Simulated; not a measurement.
Consider AlN in the wurtzite structure (space group P6_3mc, No. 186; a = 3.1303 Å, c = 5.0180 Å). Axes: x lies along a and z along c of the hexagonal cell.

Level of theory: PBE, no SOC.

Base values:

| Property | Value |
|---|---|
| Band gap | 4.03 eV |
| Gap character | direct at Γ |
| Volume per atom | 10.65 Å³ |

Now apply this change: uniaxial stress, 1 GPa compression along x, with the cell and atoms free to relax against it.

Q: What happens to the band gap, electron mass, gap character and volume per atom?

A: The band gap increases by 0.023 eV to 4.06 eV; the electron mass amounts to 0.30 mₑ along x, 0.30 mₑ along y, 0.28 mₑ along z (at Γ); the gap character stays direct at Γ; the volume per atom is nearly the same (10.65 Å³ against 10.63 Å³).

Load acts through the strain it causes; cell and atoms are relaxed under it. Effective masses come from finite differences of ±0.01 Å⁻¹. Stability under load was not tested beyond the relaxation. Labels are those of the standard path for the cell's own space group.
